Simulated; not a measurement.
## Cl on the 1x1 (100) surface of rock-salt TiC (cut with top plane C + Ti), one in a 3x3 cell, started at the site 'top C'

These are PBE (plane waves to 420 eV, PAW) values and carry that method's errors.

Set-up: 73 atoms, 6.6 Å thick at the start under the adsorbate (thin: gaps and levels are the slab's own); mesh 4x4x1; 0.1 eV smearing; dipole correction on; 36 atoms held, the rest relaxed; held to the start's symmetry, so lower structures may exist; no spin, no spin-orbit, no U, no dispersion correction. At the end it is bonded to the C below it, with 4 Ti further off at 3.00 Å. In PBE this state lies 0.37 eV over the lowest of the starts that converged ('top Ti').

| Item | Result |
|---|---|
| adsorption energy against ½ Cl2(g) | -0.66 eV |
| work function of the top face | 4.40 eV |
| change of the work function | -0.057 eV |
| change of the step from the bottom to the top vacuum level, against the clean slab | -0.052 eV |
| energy released by relaxation | 0.14 eV |
| height of the binding atom over the mean of the host atoms within 0.3 Å of the top one | 1.967 Å |
| nearest host atoms of the binding atom | C at 1.86 Å, Ti at 3.00 Å, Ti at 3.00 Å |
| largest move of a host atom | 0.05 Å |
| cost | roughly 50 core-minutes |

A negative adsorption energy means that the adsorbate is more stable on the surface than in its reference.
